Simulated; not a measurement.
## Lu: pressure series

Base system: Lu in the hcp (Mg type) structure (space group P6_3/mmc, No. 194).

```
CELL_PARAMETERS angstrom
      3.50707     0.00000     0.00000
     -1.75353     3.03721     0.00000
      0.00000     0.00000     5.46215
ATOMIC_POSITIONS crystal
  Lu 0.33333 0.66667 0.75000
  Lu 0.66667 0.33333 0.25000
```

Cell and atoms are relaxed at each pressure.

Level of theory: PBE, no spin-orbit coupling, earlier PAW set.

Notes on the quantities. enthalpy: H = E + PV relative to the base's energy.

| variant | lattice parameter a | c/a ratio | enthalpy |
|---|---|---|---|
| base | 3.507 Å | 1.557 | – |
| pressure −2 GPa | [?] | 1.560 | -0.37 eV/atom |
| pressure −1 GPa | 3.533 Å | 1.558 | -0.18 eV/atom |
| pressure 0.3 GPa | [?] | 1.557 | +0.05 eV/atom |
| pressure 0.7 GPa | 3.491 Å | 1.557 | +0.13 eV/atom |
| pressure 1.5 GPa | 3.473 Å | 1.556 | +0.27 eV/atom |
| pressure 3 GPa | 3.442 Å | 1.555 | +0.53 eV/atom |
| pressure 5 GPa | [?] | 1.555 | +0.86 eV/atom |
| pressure 7.5 GPa | 3.362 Å | 1.554 | +1.27 eV/atom |
| pressure 10 GPa | [?] | 1.555 | +1.66 eV/atom |

Question: Fill in the withheld entries from the trend.

Answer: 
- pressure −2 GPa, lattice parameter a: 3.560 Å
- pressure 0.3 GPa, lattice parameter a: 3.500 Å
- pressure 5 GPa, lattice parameter a: 3.404 Å
- pressure 10 GPa, lattice parameter a: 3.324 Å

Load acts through the strain it causes; cell and atoms are relaxed under it. No phonon test of stability was made. Competing high-pressure phases were not computed.
